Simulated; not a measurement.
Base system: Ti in the hcp (Mg type) structure (space group P6_3/mmc, No. 194; a = 2.939 Å, c = 4.654 Å; relaxed with 0.1 eV smearing). Axes: x lies along a and z along c of the hexagonal cell.

(Cell as relaxed with PBE.)

Levels (PAW, earlier PAW set): PBE (420 eV, scalar-relativistic without spin-orbit coupling); r2SCAN (500 eV, without spin-orbit coupling).

Each level relaxes its own structure.

```json
[
 {"base": "volume per atom", "PBE": "17.41 Å³", "r2SCAN": "17.33 Å³"},
 {"base": "lattice parameter a", "PBE": "2.939 Å", "r2SCAN": "2.937 Å"},
 {"base": "band gap", "PBE": "zero", "r2SCAN": "zero"}
]
```

Now apply this change: tensor shear ε_xy = +2.68 % (engineering shear γ = 0.0536); the atoms relax in the strained cell.

```tsv
quantity	PBE	r2SCAN
energy relative to the base (free energy F)	+5.5 meV/atom	[?]
largest internal atomic displacement	0.053 Å	[?]
pressure (mean of the normal stresses, compression positive)	0.1 GPa	[?]
```

Q: Predict the r2SCAN column.

A: 
- energy relative to the base (free energy F), r2SCAN: +6.3 meV/atom
- largest internal atomic displacement, r2SCAN: 0.053 Å
- pressure (mean of the normal stresses, compression positive), r2SCAN: 0.1 GPa

PBE's energy relative to the base lies 0.8 meV/atom below r2SCAN's; the two agree on the largest internal atomic displacement and pressure. Neither level is exact; r2SCAN is the comparison here, not a measurement.

Whether these cells are dynamically stable was not tested. The final runs are not spin-polarised.
